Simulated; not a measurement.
**NbSb2: response to strain**

Consider NbSb2 (space group C2/m, No. 12).

```yaml
crystal:
  lattice:
    - [5.11413, -1.80729, 0.00000]
    - [5.11413, 1.80729, 0.00000]
    - [-4.15852, 0.00000, 7.19548]
  atoms:
    - { symbol: Nb, position: [0.84852, 0.84852, 0.81026] }
    - { symbol: Nb, position: [0.15148, 0.15148, 0.18974] }
    - { symbol: Sb, position: [0.59496, 0.59496, 0.88695] }
    - { symbol: Sb, position: [0.40504, 0.40504, 0.11305] }
    - { symbol: Sb, position: [0.14853, 0.14853, 0.53545] }
    - { symbol: Sb, position: [0.85147, 0.85147, 0.46455] }
```

Cartesian axes are those of the cell as printed.

Strains are applied to the cell and any free atomic positions relax.

Levels (PAW): PBEsol (420 eV, scalar-relativistic without spin-orbit coupling); r2SCAN (500 eV, no spin-orbit coupling).

Pressures by level, all at the geometries relaxed with PBEsol:

```tsv
case	PBEsol	r2SCAN
base	0.0 GPa	3.4 GPa
isotropic strain −0.78 %	2.7 GPa	6.3 GPa
tensor shear ε_xy = +1.78 %	0.1 GPa	3.5 GPa
```

Single points use the geometry relaxed with PBEsol. Their cutoffs differ, which shifts pressures a little. No phonon test of stability was made. The final runs are not spin-polarised.
